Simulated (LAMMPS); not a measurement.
SiO2 at 2640 K and zero pressure, started from the melt (disordered samples, not crystalline quartz), with several potentials, in cells of their own sizes.

Potentials compared:
- SiO.1990.vashishta: classical MD, pair style vashishta, file SiO.1990.vashishta (LAMMPS); P. Vashishta, R. K. Kalia, J. P. Rino, and I. Ebbsjo, Phys. Rev. B 41, 12197 (1990).
- SiO.1994.vashishta: classical MD, pair style vashishta, file SiO.1994.vashishta (LAMMPS); Nakano, Kalia, and Vashishta, J. Non-Crystal. Solids, v. 171, p. 157 (1994)
- ionic pair potential bks1990: classical MD, Buckingham potential of van Beest, Kramer and van Santen, Phys. Rev. Lett. 64, 1955 (1990), used with rigid ions (no shells), PPPM sums, short-range terms cut at 10 Å, modified for these runs by an r^-4 repulsive force inside the short-range force's maximum (LAMMPS)

| potential | state | volume | first peak of g(r), O-Si | coordination number of O by Si | mean phonon frequency | rough cost (ms per atom and simulated ps) |
|---|---|---|---|---|---|---|
| ionic pair potential bks1990 | slow or partial motion within 42 ps, no clear phase | 12.60 ± 0.04 Å³/atom | 1.61 Å, height 9.6 | 2.02 (counted to 2.22 Å) | 17.8 THz | 10 to 30 |
| SiO.1990.vashishta | slow or partial motion within 240 ps, no clear phase | 14.00 ± 0.03 Å³/atom | 1.61 Å, height 11.4 | 1.98 (counted to 2.42 Å) | 18.5 THz | 10 to 30 |
| SiO.1994.vashishta | liquid | 20.50 ± 0.09 Å³/atom | 1.59 Å, height 15.2 | - | 17.3 THz | 1 to 3 |

Costs are rough: whole-run CPU time with set-up and analysis, from shared machines, in bands a factor of about three wide.

Caution (row SiO.1994.vashishta): enthalpy drifts during the constant-pressure average: a transition or slow ageing, so the volume may not have settled and its statistical uncertainty can be too small.

Caution (row SiO.1994.vashishta): a run this short can hold a crystal over, or a liquid under, the potential's own melting point, which these runs don't give.

States go by the mean squared displacement: a species diffuses where it passes 1.5 Å², still rises and gives D over 1e-6 cm²/s; a crystal has left its structure where atoms lie 0.35 Å off their sites on average or a cubic box changes its shape by 3 %, or the axial ratios of another lie 8 % off the starting cell's, which the potential's own relaxation can also do.

Uncertainties are statistical and leave out the potential's own error. In the two rows with slow or partial motion the atoms hardly diffuse, so volume and structure can still depend on how the sample was made from the melt and needn't be those of the equilibrium liquid.
